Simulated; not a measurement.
# (GaP)16/(GaAs)2 zinc blende (001) superlattice on GaAs

A (001) superlattice of 16 double layers of GaP and 2 of GaAs (both in the zinc blende type), in-plane lattice that of GaAs; the cell holds Ga18P16As2.

Computed with PBE (plane waves to 420 eV, PAW). Spin–orbit coupling is left out; PBE gaps are too small against experiment. Its k-point mesh 8×8×1, Fermi–Dirac width 0.01 eV.

The period is 48.12 Å. The in-plane lattice vector is 4.064 Å, the strain of bulk GaP held on this lattice, in plane and along the normal is +4.38 %, then -3.78 % and the PBE gap of the superlattice over the mesh and listed points off it comes out as 0.80 eV.

```yaml
crystal:
  lattice:
    - [4.06417, 0.00000, 0.00000]
    - [0.00000, 4.06417, 0.00000]
    - [0.00000, 0.00000, 48.12270]
  atoms:
    - { symbol: Ga, position: [0.00000, 0.00000, 0.00021] }
    - { symbol: P, position: [0.50000, 0.00000, 0.02779] }
    - { symbol: Ga, position: [0.50000, 0.50000, 0.05536] }
    - { symbol: P, position: [0.00000, 0.50000, 0.08287] }
    - { symbol: Ga, position: [0.00000, 0.00000, 0.11038] }
    - { symbol: P, position: [0.50000, 0.00000, 0.13790] }
    - { symbol: Ga, position: [0.50000, 0.50000, 0.16542] }
    - { symbol: P, position: [0.00000, 0.50000, 0.19294] }
    - { symbol: Ga, position: [0.00000, 0.00000, 0.22047] }
    - { symbol: P, position: [0.50000, 0.00000, 0.24799] }
    - { symbol: Ga, position: [0.50000, 0.50000, 0.27552] }
    - { symbol: P, position: [0.00000, 0.50000, 0.30305] }
    - { symbol: Ga, position: [0.00000, 0.00000, 0.33058] }
    - { symbol: P, position: [0.50000, 0.00000, 0.35811] }
    - { symbol: Ga, position: [0.50000, 0.50000, 0.38564] }
    - { symbol: P, position: [0.00000, 0.50000, 0.41317] }
    - { symbol: Ga, position: [0.00000, 0.00000, 0.44070] }
    - { symbol: P, position: [0.50000, 0.00000, 0.46824] }
    - { symbol: Ga, position: [0.50000, 0.50000, 0.49577] }
    - { symbol: P, position: [0.00000, 0.50000, 0.52330] }
    - { symbol: Ga, position: [0.00000, 0.00000, 0.55083] }
    - { symbol: P, position: [0.50000, 0.00000, 0.57836] }
    - { symbol: Ga, position: [0.50000, 0.50000, 0.60589] }
    - { symbol: P, position: [0.00000, 0.50000, 0.63342] }
    - { symbol: Ga, position: [0.00000, 0.00000, 0.66094] }
    - { symbol: P, position: [0.50000, 0.00000, 0.68847] }
    - { symbol: Ga, position: [0.50000, 0.50000, 0.71599] }
    - { symbol: P, position: [0.00000, 0.50000, 0.74351] }
    - { symbol: Ga, position: [0.00000, 0.00000, 0.77103] }
    - { symbol: P, position: [0.50000, 0.00000, 0.79854] }
    - { symbol: Ga, position: [0.50000, 0.50000, 0.82605] }
    - { symbol: P, position: [0.00000, 0.50000, 0.85362] }
    - { symbol: Ga, position: [0.00000, 0.00000, 0.88120] }
    - { symbol: As, position: [0.50000, 0.00000, 0.91096] }
    - { symbol: Ga, position: [0.50000, 0.50000, 0.94070] }
    - { symbol: As, position: [0.00000, 0.50000, 0.97045] }
```
